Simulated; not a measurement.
Input and output of a self-consistent single point for LuSi₂Os₂ (I4mm, 5 atoms in the cell) (unnamed code).

Method: PBEsol, default PAW files made with PBE (plane waves; the unnamed code).

```xyz
5
Lattice="-2.0843 2.0843 4.7288 2.0843 -2.0843 4.7288 2.0843 2.0843 -4.7288" Properties=species:S:1:pos:R:3 pbc="T T T"
Lu     0.0000     0.0000     0.0500
Si     0.0000     0.0000     5.9408
Si     0.0000     0.0000     3.5168
Os     0.0000     2.0843     2.3644
Os     2.0843     0.0000     2.3644
```

Reference input (self-consistent single point, DFT, PBEsol, plane waves, default PAW files made with PBE): basis.ecutwfc = 420 eV; kpoints.mp_grid.grid = 9 9 9; hamiltonian.xc = pbesol; hamiltonian.pseudopotentials = {kind: paw} (the program's default PAW files); scf.occupations.method = gaussian; scf.occupations.width = 0.1 eV. This run's input differs from it in these lines:

Unnamed-code input:
```diff
@@ -14,3 +14,3 @@
 kpoints:
-  mp_grid: { grid: [9, 9, 9] }
+  mp_grid: { grid: [15, 15, 15] }
 hamiltonian:
@@ -19,3 +19,3 @@
 scf:
-  occupations: { method: gaussian, width: 0.1 eV }
+  occupations: { method: methfessel_paxton, width: 1.0 eV }
 output:
```

Log, with long lists cut:

```
SCF iter   1: F=—  HF=-38359.991970 eV  |F-HF|=—  |Δ(HF+E_count)|=         —  Δρ=4.50e-3  dr2=1.17e-2  ethr=1.77e-3  ⟨swp⟩=6.5  Hψ=53856  notcnv=0
all-band conjugate gradients solve this SCF's bands
preconditioner: auto → Kerker (q_TF=auto, 2.624 Å⁻¹)
SCF iter   2: F=—  HF=-38359.982959 eV  |F-HF|=—  |Δ(HF+E_count)|=   9.01e-3  S|Δr|=    0.00e0  Δρ=2.41e-3  dr2=4.00e-3  ethr=1.81e-5  ⟨swp⟩=2.5  Hψ=26601  notcnv=0
   [... lines left out ...]
SCF iter   6: F=—  HF=-38359.981875 eV  |F-HF|=—  |Δ(HF+E_count)|=   1.10e-6  S|Δr|=    0.00e0  Δρ=3.79e-5  dr2=1.72e-6  ethr=5.73e-8  ⟨swp⟩=2.3  Hψ=19746  notcnv=0
SCF iter   7: F=—  HF=-38359.981874 eV  |F-HF|=—  |Δ(HF+E_count)|=   3.37e-7  S|Δr|=    0.00e0  Δρ=9.28e-6  dr2=1.32e-7  ethr=2.65e-9  ⟨swp⟩=2.2  Hψ=22069  notcnv=0
SCF iter   8: F=-38359.981874 eV  HF=-38359.981874 eV  |F-HF|=1.02e-8  |Δ(HF+E_count)|=   6.47e-8  S|Δr|=    0.00e0  Δρ=3.44e-6  dr2=7.72e-9  ethr=1.54e-10  ⟨swp⟩=9.1  Hψ=76741  notcnv=0
SCF 1 converged in 8 iterations: F = -38359.981874 eV  dr2 = 7.72e-9
Stability not checked (fill_not_monotonic)
Free energy (F): -38359.981874 eV
Internal energy: -38360.055150 eV  (E = F + TS)
E sigma→0 (E₀):  -38360.000193 eV
Entropy (-TS):   0.073276 eV (14.655 meV/atom)
Fermi energy:    16.786101 eV
--- Forces (eV/Å), atoms counted from 1 ---
  atom   1  Lu     0.00000000     0.00000000    -0.22564239
  atom   2  Si     0.00000000    -0.00000000    -0.10726373
  atom   3  Si    -0.00000000    -0.00000000     0.16524823
  atom   4  Os    -0.00000000    -0.00000000     0.08382559
  atom   5  Os     0.00000000    -0.00000000     0.08382559
--- Stress (GPa, compression-positive) ---
       -5.022158       0.000000      -0.000000
        0.000000      -5.022158      -0.000000
       -0.000000      -0.000000      -1.760497
  P = ⅓ Tr σ = -3.9349 GPa (-39.349 kbar)
  The stress holds the Pulay correction. Without it, at fixed plane waves, as pw.x and ABINIT print it: P = -3.9897 GPa
```

The run converged in 8 iterations. Against the reference run the free energy rises by 2.0 meV/atom, the pressure goes from -3.86 to -3.93 GPa while the zz stress (positive for compression) goes from -2.19 to -1.76 GPa and the largest force, on Lu, hardly changes (0.225 to 0.226 eV/Å). The forces on the Si atoms do change: along z from -0.032 to -0.107 eV/Å on the first and from 0.095 to 0.165 eV/Å on the second. A smearing width of 1.0 eV is very large, so this run's forces and stresses shouldn't be taken as converged values.

The starting cell comes from a database of computed structures (which also holds hypothetical and non-ambient phases and stackings), without a prior relaxation at this level. Its lattice was rescaled by up to half a per cent. One atom was moved a little off its site on purpose. Spin polarisation is off. With a pressure of about -4 GPa the cell is away from its equilibrium volume at this level. The unnamed code's pressure includes its estimate of the finite-basis (Pulay) stress.

Cost on one core of a shared machine: roughly 2 min.
